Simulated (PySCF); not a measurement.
PySCF 2.14.0, CCSD (frozen core)/cc-pvdz: hexafluoro-2-butyne (FC(F)(F)C#CC(F)(F)F), 10 atoms. The geometry is a generated start, not checked to be a minimum at this level.

| Property | Value |
|---|---|
| task | ccsd |
| basis | cc-pvdz |
| two-electron scheme | exact four-centre integrals |
| frozen core | true |
| mf.init_guess | minao (default) |
| mf.DIIS | CDIIS (default) |
| mf.diis_space | 8 (default) |
| mf.conv_tol | 1e-09 (default) |
| basis functions (reference run) | 140 |

On 4 threads, 1 BLAS thread. Build: conda-forge: OpenMP (GNU), OpenBLAS with its own threads, libcint, Libxc. One run each, on a shared machine, so no times are given.

Values of mol.max_memory tried: 8000 MB, 4000 MB, 2000 MB, 1000 MB, 500 MB, 300 MB, 200 MB.

### Question
How low can the memory setting go, and what changes on the way?

### Answer
It runs down to 200 MB, the lowest tried, with the same result. At 8000 MB: SCF integrals in memory, transformation in memory. From 2000 MB down: SCF integrals in memory, transformation through a file. From 500 MB down: direct SCF, transformation through a file.

| mol.max_memory | path | peak memory |
|---|---|---|
| 8000 MB | SCF integrals in memory, transformation in memory | 2.5 GiB |
| 4000 MB | SCF integrals in memory, transformation in memory | 2.5 GiB |
| 2000 MB | SCF integrals in memory, transformation through a file | 1.9 GiB |
| 1000 MB | SCF integrals in memory, transformation through a file | 1.9 GiB |
| 500 MB | direct SCF, transformation through a file | 1.6 GiB |
| 300 MB | direct SCF, transformation through a file | 1.6 GiB |
| 200 MB | direct SCF, transformation through a file | 1.6 GiB |

Peak memory is the kernel's count for the largest process, libraries included and scratch files not. The peak passes the setting at 2000 MB, 1000 MB, 500 MB, 300 MB, 200 MB: it is no hard cap.
